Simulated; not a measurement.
The (10-12) face of hexagonal (lonsdaleite) Si can be cut between different planes. Symmetric, stoichiometric slabs relaxed in the 1x1 cell (35.5 Å²): top plane Si, 0.58 Å over the next in the ideal cut; top plane Si, 0.19 Å over the next in the ideal cut.

Method: PBE (plane waves to 420 eV, PAW).

Problem. Rank these by surface energy (lowest first), as PBE gives it.

Solution. the cut with an outer spacing of 0.58 Å (1.46 J/m²; 2 Si–Si bonds formed in the slab, one on each face), the cut with an outer spacing of 0.19 Å (1.74 J/m²)
